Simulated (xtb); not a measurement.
xtb 6.7.1, GFN2-xTB: Al2(mu-NH2)2(OMe)4 (C[O][Al]([NH2])[O]C.C[O][Al]([NH2])[O]C), 28 atoms. The geometry is a generated start, not checked to be a minimum at this level.

| Quantity | Value |
|---|---|
| method | GFN2-xTB |
| --acc | 1 (default) |
| --etemp (K) | 300 (default) |
| detailed input (--input) | none: ANC optimiser, Lindh (1995) Hessian, microcycle=20, maxdispl=1.0, hlow=0.01 (default) |
| basis functions | 76 |
| valence electrons | 72 |

```xyz
28

Al     1.2936    -0.0316    -0.4104
Al    -1.2769     0.0438     0.4587
N      0.0895     1.4068     0.1440
H     -0.1213     2.0854    -0.5814
H      0.3644     1.9298     0.9684
O      2.5262    -0.1822     0.6766
C      3.5892    -0.3014     1.5603
H      4.3635     0.4361     1.3291
H      3.2505    -0.1412     2.5892
H      4.0337    -1.2992     1.4913
O      1.4948     0.0839    -2.0469
C      1.6672     0.1748    -3.4195
H      1.6208     1.2193    -3.7430
H      2.6400    -0.2343    -3.7110
H      0.8836    -0.3847    -3.9412
N     -0.0549    -1.3962    -0.0476
H     -0.3500    -1.9285    -0.8607
H      0.1613    -2.0726     0.6761
O     -1.5518    -0.0266     2.0859
C     -1.8264    -0.1046     3.4422
H     -1.7285     0.8801     3.9101
H     -2.8471    -0.4641     3.6062
H     -1.1306    -0.7928     3.9337
O     -2.4548     0.1560    -0.6939
C     -3.4524     0.2224    -1.6555
H     -3.7562     1.2604    -1.8220
H     -3.0964    -0.1927    -2.6041
H     -4.3312    -0.3462    -1.3344
```

The structure is relaxed from this start with --opt LEVEL for the levels crude, sloppy, loose, lax, normal, tight, vtight, extreme, once each. Up to the end of the extreme run atoms move by at most 0.70 Å along an axis.

Problem. Which level is enough to come within 5 meV of the tightest end point?

Solution. normal: 22 cycles against 92, ending 3.0 meV above.

```csv
level,cycles,energy above the extreme run (meV),gradient norm (eV/Å)
crude,1,8.7,0.13
sloppy,1,8.7,0.13
loose,1,8.7,0.13
lax,2,8.1,0.074
normal,22,3.0,0.018
tight,44,0.81,0.0089
vtight,92,under 0.01,0.0021
extreme,92,—,0.0021
```
